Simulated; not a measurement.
**B2H6 adsorbed on different surfaces**

Computed with PBE-D3(BJ) (plane waves to 420 eV, PAW). Energies are static, against the free molecule and the relaxed surface, one molecule a surface cell, each from one prepared geometry; negative means bound. Cells are small and meshes coarse, so shifts of a tenth of an eV are possible. Spin was allowed only where an open shell was expected (on metallic slabs mostly not); no spin-orbit coupling or Hubbard U.

| surface | adsorption energy (eV) | of which D3 dispersion (eV) |
|---|---|---|
| beta-cristobalite SiO2(100) with geminal silanols | -0.31 | -0.19 |
| Ge(100) with buckled dimers | -0.41 | -0.31 |
| MgO(100) | -0.41 | -0.38 |
| C(111):H with two OH | -0.30 | -0.25 |
| C(111):H with two NH2 | -0.26 | -0.28 |
| rutile SnO2(110) | -0.73 | -0.43 |

Question: By what factor does the residence time at 573 K on the strongest binder exceed that on the weakest, for equal prefactors?

Answer: Residence times go as exp(-E_ads / kT) with kT = 0.0494 eV, so the ratio is exp((0.73 - 0.26) / 0.0494) = about 10^4.1, for rutile SnO2(110) over C(111):H with two NH2.

The cristobalite slab is an idealised model of a hydroxylated silica surface, not a relaxed bulk phase.
